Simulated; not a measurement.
**A computed series for Ca: response to strain**

Take Ca in the fcc (Cu type) structure (space group Fm-3m, No. 225; a = 5.527 Å; relaxed with 0.1 eV smearing) as the base. Axes: x, y, z lie along the cube axes.

Strains are applied to the cell and any free atomic positions relax.

Computed with PBE, no spin-orbit coupling.

Notes on the quantities. energy relative to the base: free energy F.

```json
[
 {"variant": "base", "energy relative to the base": "0 meV/atom", "shortest interatomic distance": "3.908 Å"},
 {"variant": "tensor shear ε_xy = +1.14 %", "energy relative to the base": "+1.1 meV/atom", "shortest interatomic distance": "3.863 Å"},
 {"variant": "tensor shear ε_xy = +2.00 %", "energy relative to the base": "(withheld)", "shortest interatomic distance": "(withheld)"},
 {"variant": "tensor shear ε_xy = +0.29 %", "energy relative to the base": "+0.1 meV/atom", "shortest interatomic distance": "3.896 Å"},
 {"variant": "tensor shear ε_xy = +1.71 %", "energy relative to the base": "+2.4 meV/atom", "shortest interatomic distance": "3.841 Å"},
 {"variant": "tensor shear ε_xy = +1.43 %", "energy relative to the base": "+1.7 meV/atom", "shortest interatomic distance": "3.852 Å"},
 {"variant": "tensor shear ε_xy = +0.86 %", "energy relative to the base": "+0.6 meV/atom", "shortest interatomic distance": "3.874 Å"},
 {"variant": "tensor shear ε_xy = +0.57 %", "energy relative to the base": "+0.3 meV/atom", "shortest interatomic distance": "3.886 Å"}
]
```

Question: What belongs in the blanks?

Answer: 
- tensor shear ε_xy = +2.00 %, energy relative to the base: +3.3 meV/atom
- tensor shear ε_xy = +2.00 %, shortest interatomic distance: 3.830 Å

Whether these cells are dynamically stable was not tested.
